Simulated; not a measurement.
**Mg2FeH6: pressure series**

Start from Mg$_{2}$FeH$_{6}$ (space group Fm-3m, No. 225).

```
CELL_PARAMETERS angstrom
      0.00000     3.17202     3.17202
      3.17202     0.00000     3.17202
      3.17202     3.17202     0.00000
ATOMIC_POSITIONS crystal
  Mg 0.25000 0.25000 0.25000
  Mg 0.75000 0.75000 0.75000
  Fe 0.00000 0.00000 0.00000
  H  0.75561 0.24439 0.75561
  H  0.24439 0.75561 0.24439
  H  0.75561 0.24439 0.24439
  H  0.24439 0.75561 0.75561
  H  0.75561 0.75561 0.24439
  H  0.24439 0.24439 0.75561
```

Cell and atoms are relaxed at each pressure.

Calculations: PBEsol, PAW, 420 eV (scalar-relativistic without spin-orbit coupling).

| change | band gap | density |
|---|---|---|
| base | 1.80 eV | 2.87 g/cm³ |
| P = −2 GPa | 1.78 eV | 2.80 g/cm³ |
| P = −1 GPa | 1.79 eV | 2.84 g/cm³ |
| P = 0.3 GPa | 1.80 eV | 2.88 g/cm³ |
| P = 0.7 GPa | 1.80 eV | 2.90 g/cm³ |
| P = 1.5 GPa | 1.81 eV | 2.93 g/cm³ |
| P = 3 GPa | 1.82 eV | 2.97 g/cm³ |
| P = 5 GPa | 1.84 eV | 3.03 g/cm³ |
| P = 7.5 GPa | 1.85 eV | 3.11 g/cm³ |
| P = 10 GPa | 1.87 eV | 3.17 g/cm³ |

Relaxations keep the symmetry of their start, so a distortion to a lower symmetry or another phase is not found. In one run the seeded moments were lost during the SCF. Run without spin polarisation: Mg2FeH6.
